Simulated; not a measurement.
Ga on the Zn site + Zn on the Ga site (Ga_Zn+Zn_Ga) (an ordered model of crystalline InGaZnO4 (ordered Ga and Zn layers) host)

Computed with PBE, PAW (plane waves to 420 eV). Details: 189-site cell; 2×2×1 Γ-centred k-points for the energy, Γ alone for the relaxation; start: the Zn site; Ga 3.22 Å away; no spin–orbit coupling; not converged in cell size; relaxed from one start, so a lower configuration may exist; flagged in the runs: a host whose relaxation on this sampling wasn't shown to rest.

Neighbours after relaxation, in Å: of the Zn atom: O 2.01, O 2.01, O 2.03, O 2.04, O 2.20; of the Ga atom: O 1.88, O 1.91, O 1.91, O 1.95, O 2.38.

Formation energies E_f are those of the neutral cell. No atoms are exchanged, so E_f doesn't depend on chemical potentials. A negative E_f here means that the swap lowers the energy of the ordered model, whose arrangement of Ga and Zn is thus not the lowest one at this level; it isn't a formation energy for the real, disordered crystal.

The name describes the start; the neighbours show where the atoms ended.

```csv
charge,moment (μB),point group,largest move off a lattice site (Å),"E_f, elements in their reference phases (eV)"
0,not spin-polarised,Cs,0.19,-0.17
```

Point groups are those of the whole cell at tolerances of 0.03 and 0.1 Å ("near" where only the looser one holds); none is given for unsettled states.

Flagged in the runs: a host whose relaxation on this sampling wasn't shown to rest.

All states together cost roughly 30 core-minutes.
